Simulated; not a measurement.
# TiS2: pressure series

The reference is TiS$_{2}$ in the CdI2 type structure (space group P-3m1, No. 164; a = 3.361 Å, c = 5.522 Å; layered, stacked along the Cartesian z axis).

Cell and atoms are relaxed at each pressure.

Levels (PAW): PBE-D3(BJ) (420 eV, scalar-relativistic without spin-orbit coupling); r2SCAN+rVV10 (500 eV, without spin-orbit coupling).

The base cell above is that of PBE-D3(BJ); each level relaxes its own structures.

```
case              band gap, PBE-D3(BJ)  band gap, r2SCAN+rVV10
----------------  --------------------  ----------------------
pressure −1 GPa                   zero                 0.19 eV
pressure 1.8 GPa                  zero                    zero
pressure 4.2 GPa                  zero                    zero
pressure 9 GPa                    zero                    zero
pressure 18 GPa                   zero                    zero
pressure 30 GPa                   zero                    zero
pressure 45 GPa                   zero                    zero
pressure 60 GPa                   zero                    zero
```


The two levels differ by at most about 0.19 eV. PBE-D3(BJ) gives no gap at any of these pressures, r2SCAN+rVV10 only at −1 GPa.

Load acts through the strain it causes; cell and atoms are relaxed under it. Stability against distortions was not tested. Competing high-pressure phases were not computed. All final runs are without spin polarisation. Gaps under 0.05 eV, about the width of the smearing, are given as zero. The zero or small gap of TiS2 can change with the level of theory.
